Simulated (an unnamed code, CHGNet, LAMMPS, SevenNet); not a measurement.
## Ladder of methods for the enthalpy of formation of CsCl-type FeAl

Reference value: -0.260 eV/atom (measured, 298 K, copied from a table, unchecked, not corrected to a static lattice; as tabulated in Wang et al. (2021), doi:10.1038/s41598-021-94550-5).

```
level (code)                          value (eV/atom)  difference (eV/atom)
------------------------------------  ---------------  --------------------
MEAM MoCoNiVFeAlCr_2nn.meam (LAMMPS)           -0.298                -0.038
CHGNet 0.3.0                                   -0.434                -0.174
SevenNet-0                                     -0.370                -0.110
LDA (unnamed code)                                   -0.419                -0.159
PBE (unnamed code)                                   -0.300                -0.040
PBEsol (unnamed code)                                -0.335                -0.075
PBE-D3(BJ) (unnamed code)                            -0.357                -0.097
PBE-D4 (unnamed code)                                -0.355                -0.095
rVV10 (unnamed code)                                 -0.326                -0.066
r²SCAN (unnamed code)                                -0.069                +0.191
```

Leaving aside MEAM MoCoNiVFeAlCr_2nn.meam (doubt noted below): Once the reference is moved by up to 0.100 eV/atom (a margin picked here for doubts on the reference and the settings, and for temperature and zero-point motion) and values within 0.010 eV/atom count as equal, the nearest can be PBE (-0.040 eV/atom), rVV10 (-0.066 eV/atom), PBEsol (-0.075 eV/atom), PBE-D4 (-0.095 eV/atom), PBE-D3(BJ) (-0.097 eV/atom), SevenNet-0 (-0.110 eV/atom) or r²SCAN (+0.191 eV/atom).

The measured value isn't corrected to a static lattice, so vibrations enter the comparison.  MEAM MoCoNiVFeAlCr_2nn.meam: the potential file covers more elements than this solid holds. The density-functional values for FeAl weren't compared between magnetic states: where a run missed a more stable magnetic state of FeAl, its enthalpy of formation is too high, which may weigh most on r²SCAN. Each level is taken at its own relaxed cell. The unnamed code's density-functional and Hartree–Fock values are scalar-relativistic unless marked +SOC, with PAW data made under PBE.

Empirical potentials (MEAM MoCoNiVFeAlCr_2nn.meam) are fitted to chosen data: where that held the value shown, agreement is built in, and what lay outside the fit can be far off. Machine-learned potentials (CHGNet 0.3.0, SevenNet-0) are trained on DFT data: a solid inside that data is no test of them.

Differences are worked out from the printed values.

The unnamed code is a program for electronic structure.
